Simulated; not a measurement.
**Formation energy of BaTiO3 (R3m) from the elements: levels of theory**

This concerns the formation energy of BaTiO3 (R3m) from the elements. Reaction: Ti (hcp) + Ba (bcc) + 3/2 O2 (gas) → BaTiO3 (R3m). Negative: the products are lower in energy. The value is per atom of the solid.

BaTiO3 (R3m), 5 atoms in the cell; spin state with PBE: run without spin. Conventional cell: a = b = 5.7276 Å, c = 7.0711 Å, α = β = 90.00°, γ = 120.00°.

Setting: static, neutral cells (PAW) whose structures rest at the PBE level. The program runs with its PAW set soft_1. Other levels take these structures, unless marked own geometry. The lattices are those relaxed with PBE, so at other levels the solids can be strained, which adds to the spread. A dispersion term (D3(BJ), or D4 for r2SCAN) was computed beside these levels and is taken off wherever the name lacks it. Space groups of crystals are read within 0.01 Å. Spin-orbit coupling is left out.

```json
[
 {"Functional": "LDA", "value (eV/atom)": "(withheld)"},
 {"Functional": "PBEsol", "value (eV/atom)": "-3.22"},
 {"Functional": "r2SCAN+D4", "value (eV/atom)": "(withheld)"},
 {"Functional": "r2SCAN (own geometry)", "value (eV/atom)": "-3.41"}
]
```

Question: Fill in the missing entries.

Answer: 
- LDA, value (eV/atom): -3.49
- r2SCAN+D4, value (eV/atom): -3.46

The levels shown span 0.27 eV/atom, from LDA (-3.49) to PBEsol (-3.22).

Rough cost of one single point on BaTiO3 (R3m), against PBEsol's on the same shared machine and with each level's own mesh and cutoff: r2SCAN about 2 times.
